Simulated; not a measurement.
An unnamed-code run: InAs with a change (x(P) = 0.5, 8 atoms, Cm); PBE (unnamed code), no spin-orbit coupling.

Input:

Unnamed-code input:
```yaml
crystal:
  lattice:
    - [7.117894351, -2.1457973671, 0]
    - [7.117894351, 2.1457973671, 0]
    - [-1.2941774859, 0, 7.324705967]
  atoms:
    - { symbol: As, position: [0.6863455762, 0.6863455762, 0.559130479] }
    - { symbol: P, position: [0.1887318081, 0.1887318081, 0.0662513791] }
    - { symbol: P, position: [0.9370557029, 0.9370557029, 0.3099492002] }
    - { symbol: As, position: [0.4379002984, 0.4379002984, 0.8145120446] }
    - { symbol: In, position: [0.0038574638, 0.0038574638, 0.0074787256] }
    - { symbol: In, position: [0.4961635049, 0.4961635049, 0.4922104323] }
    - { symbol: In, position: [0.2474414343, 0.2474414343, 0.7566207184] }
    - { symbol: In, position: [0.7525042113, 0.7525042113, 0.2438470208] }
basis: { ecutwfc: 420, ecutrho_ratio: 4, xc_grid: 2, fft_grid_basis: typed }
kpoints: { mp_grid: { grid: [8, 8, 5] } }
hamiltonian:
  xc: pbe
  dispersion: none
  pseudopotentials: { kind: paw }
scf: { occupations: { method: fermi_dirac, width: 0.05 }, convergence: { dr2_threshold: 0.0000000008 } }
output: { forces: true, stress: true }
checkpoint: { write: state.ck, write_every: 1000 }
```

Output:

```
WARN dft: RAYON_NUM_THREADS=2 ignored (pool sized by the plan → 2); use --threads N
Pseudopotentials: kind: paw
Pseudopotential: As, paw, valence charge 15
Pseudopotential: P, paw, valence charge 5
Pseudopotential: In, paw, valence charge 13
Functional definition: PBE
Crystal: 8 atoms, lattice volume = 223.749 Å³
Basis set: ecut = 420 eV, 4363 PW (Γ), exchange–correlation on 100×100×100 points (8 copies of the dense FFT grid, shifted against one another)
Bands: 54, of which v1, the nominal top of the filled ones, is band 46 counted from 1 (45 counted from 0)
Symmetry: 2 space group operations
Space group: Cm (ITA 8), of the structure as read, at distance tolerance 6.1e-5 Å
k-points: 93 of 320 (time reversal used)
Initial density: superposition of atomic densities (neutral atoms: chi_scale 0, normalization atom), corrected by the library's trained network
Initial wavefunctions: pseudopotential atomic-orbital guess
Eigensolver: davidson
Functional: x = pbe(κ = 0.804, μ = 0.2195149727645171), c = pbe(β = 0.06672455060314922)
SCF iter   1: F=—  HF=-33616.931153 eV  |F-HF|=—  |Δ(HF+E_count)|=         —  Δρ=2.16e-3  dr2=2.38e-2  ethr=1.77e-3  ⟨swp⟩=7.7  Hψ=20814  notcnv=0  defer=3
all-band conjugate gradients solve this SCF's bands
preconditioner: auto → Resta (q_TF=auto, 2.353 Å⁻¹)
SCF iter   2: F=—  HF=-33616.917578 eV  |F-HF|=—  |Δ(HF+E_count)|=   1.36e-2  Δρ=1.11e-3  dr2=5.03e-3  ethr=2.59e-5  ⟨swp⟩=2.1  Hψ=9319  notcnv=0  defer=125
SCF iter   3: F=—  HF=-33616.917006 eV  |F-HF|=—  |Δ(HF+E_count)|=   5.72e-4  Δρ=3.86e-4  dr2=5.72e-4  ethr=5.47e-6  ⟨swp⟩=3.0  Hψ=9143  notcnv=0  defer=126
SCF iter   4: F=—  HF=-33616.917213 eV  |F-HF|=—  |Δ(HF+E_count)|=   2.07e-4  Δρ=1.74e-4  dr2=1.06e-4  ethr=6.22e-7  ⟨swp⟩=2.0  Hψ=5901  notcnv=0  defer=126
SCF iter   5: F=—  HF=-33616.917348 eV  |F-HF|=—  |Δ(HF+E_count)|=   1.35e-4  Δρ=4.90e-5  dr2=1.10e-5  ethr=1.16e-7  ⟨swp⟩=2.0  Hψ=9065  notcnv=0  defer=126
SCF iter   6: F=—  HF=-33616.917361 eV  |F-HF|=—  |Δ(HF+E_count)|=   1.25e-5  Δρ=2.51e-5  dr2=1.57e-6  ethr=1.20e-8  ⟨swp⟩=2.0  Hψ=9065  notcnv=0  defer=126
SCF iter   7: F=—  HF=-33616.917321 eV  |F-HF|=—  |Δ(HF+E_count)|=   3.94e-5  Δρ=5.12e-6  dr2=4.94e-8  ethr=1.70e-9  ⟨swp⟩=2.8  Hψ=9312  notcnv=0  defer=125
SCF iter   8: F=—  HF=-33616.917321 eV  |F-HF|=—  |Δ(HF+E_count)|=   9.28e-8  Δρ=1.59e-6  dr2=6.99e-9  ethr=5.37e-11  ⟨swp⟩=3.0  Hψ=9520  notcnv=0  defer=125
SCF iter   9: F=-33616.917321 eV  HF=-33616.917321 eV  |F-HF|=2.76e-10  |Δ(HF+E_count)|=   5.60e-9  Δρ=4.76e-7  dr2=4.96e-10  ethr=1.00e-12  ⟨swp⟩=3.2  Hψ=19368  notcnv=0
SCF 1 converged in 9 iterations: F = -33616.917321 eV  dr2 = 4.96e-10
SCF converged after 9 iterations
Free energy (F): -33616.917321 eV
Harris-Foulkes:  -33616.917321 eV  (|F-HF|=2.76e-10)
Internal energy: -33616.916102 eV  (E = F + TS)
E sigma→0 (E₀):  -33616.916712 eV
Entropy (-TS):   -0.001219 eV (-0.152 meV/atom)
Fermi energy:    6.813786 eV
--- Per-component energies (eV) ---
  E_band       = -788.375397
  E_kinetic    = 1314.878302
  E_local      = -9983.427673  (includes V_loc(G=0)·N_el)
  E_nonlocal   = 195.790106
  E_hartree    = 4563.359240
  E_xc         = -1139.679443
  E_vxc        = -673.473672  (∫ρ·V_xc dr)
  E_paw        = -21431.516413  (= ΣΔE_a)
  E_vpaw       = -768.859383  (= ΣTr[D̂ρ^β])
  E_aug_tail   = 0.000126  (compensation charges beyond the density's cutoff)
  E_ewald      = -7136.320348
  E_smearing   = -0.001219  (= −TS)
  E_closure    = 0.000000  (closes the sum)
  Σ components = -33616.917321   (vs F -33616.917321, Δ=0.00e0)
  [band-id]    e_kinetic+e_local+e_nonlocal+2·e_hartree+e_vxc+e_vpaw+e_augmentation_tail = -788.373713   (vs E_band -788.375397, Δ=1.68e-3)
--- Forces (eV/Å), atoms counted from 1 ---
  atom   1  As    -0.00015915     0.00000000    -0.00144402
  atom   2  P     -0.00000350     0.00000000    -0.00119733
  atom   3  P     -0.00013253     0.00000000     0.00071414
  atom   4  As     0.00041659     0.00000000    -0.00442244
  atom   5  In     0.00111092    -0.00000000     0.00351660
  atom   6  In    -0.00162983     0.00000000     0.00002343
  atom   7  In     0.00021610    -0.00000000     0.00336778
  atom   8  In     0.00018144     0.00000000    -0.00055821
  max |Σ_I F_I| component: 4.55e-8 eV/Å
--- Stress (GPa, compression-positive) ---
        0.003837       0.000000       0.000020
        0.000000       0.019845       0.000000
        0.000020       0.000000       0.013269
  P = ⅓ Tr σ = 0.0123 GPa (0.123 kbar)
  The stress holds the Pulay correction. Without it, at fixed plane waves, as pw.x and ABINIT print it: P = -0.0205 GPa
  The stress includes an estimate of the error left by incomplete SCF convergence (largest component -0.0002 GPa).
--- Band table ---
  band table: none
```

These are small ordered cells, not random alloys; other orderings at the same x differ. Whether these cells are dynamically stable was not tested. All final runs are without spin polarisation. The cell was made from InAs by this change: x(P) = 0.5, 8 atoms, Cm.
